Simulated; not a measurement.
A bare Ir wire along [110], 9 atoms a period, stretched and compressed along its axis from its relaxed period of 2.662 Å, atoms relaxed at each length.

Computed with PBE (plane waves to 420 eV, PAW). Mesh 1×1×22. No spin polarisation, so a magnetic state wasn't tested. Periodic along z alone, with about 11 Å of vacuum beside it. An idealised model, cut from the bulk lattice. Symmetry and one short period hold its shape; lower forms weren't sought. Values not marked SOC lack spin–orbit coupling. Buckling under compression is shut out by symmetry and the short period. Energies are free energies at a Fermi–Dirac width of 0.05 eV, from the unstrained cell.

| strain (%) | energy (meV a period) | axial force (nN) |
|---|---|---|
| -3.0 | +240 | -9.92 |
| -1.5 | +58 | -4.74 |
| 0.0 | 0 | 0.00 |
| +1.5 | +53 | +4.11 |
| +3.0 | ___ | ___ |
| +6.0 | ___ | ___ |

**Question.** What belongs in the gaps?

**Answer.** 
- +3.0, energy (meV a period): +199
- +3.0, axial force (nN): +7.50
- +6.0, energy (meV a period): +702
- +6.0, axial force (nN): +12.30
